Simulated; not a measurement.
# TaC under a change: biaxial strain +1.43 %, plane normal [110], relaxed out of plane

The reference is TaC in the rock salt structure (space group Fm-3m, No. 225; a = 4.4623 Å; relaxed with 0.1 eV smearing). Axes: x, y, z lie along the cube axes.

Now apply this change: tensile biaxial strain of 1.43 % in the plane normal to [110], as in epitaxy on a mismatched substrate; the out-of-plane cell vector and the atoms relax.

Calculations: unnamed code, r2SCAN, PAW, cutoff 500 eV, scalar-relativistic without spin-orbit coupling. Settings: 22×22×22 k-points, 0.1 eV Fermi–Dirac smearing.

The volume per atom goes up by 0.22 Å³, from 11.11 Å³ to 11.33 Å³ and the space group changes from Fm-3m (No. 225) to Immm (No. 71). The shortest interatomic distance grows by 0.007 Å to 2.238 Å and the energy grows by 9.7 meV/atom. The pressure (mean of the normal stresses, compression positive) goes from zero to -6.4 GPa and the band gap stays zero. The out-of-plane strain comes out as -0.83 % and the ratio −ε⊥/ε∥ is 0.58. The mean in-plane stress (compression positive) comes out as -9.6 GPa.

Final structure (turned so that z lies along the plane normal):

```
CELL_PARAMETERS angstrom
      0.00000     0.00000    -3.12899
     -1.60022     2.26306    -1.56449
      1.60022     2.26306    -1.56449
ATOMIC_POSITIONS crystal
  C  0.00000 0.00000 0.00000
  Ta 0.50000 0.50000 0.50000
```

A biaxial case was relaxed in a doubled cell and then solved in the primitive one. Whether these cells are dynamically stable was not tested. All final runs are without spin polarisation. An odd electron count without spin: TaC.
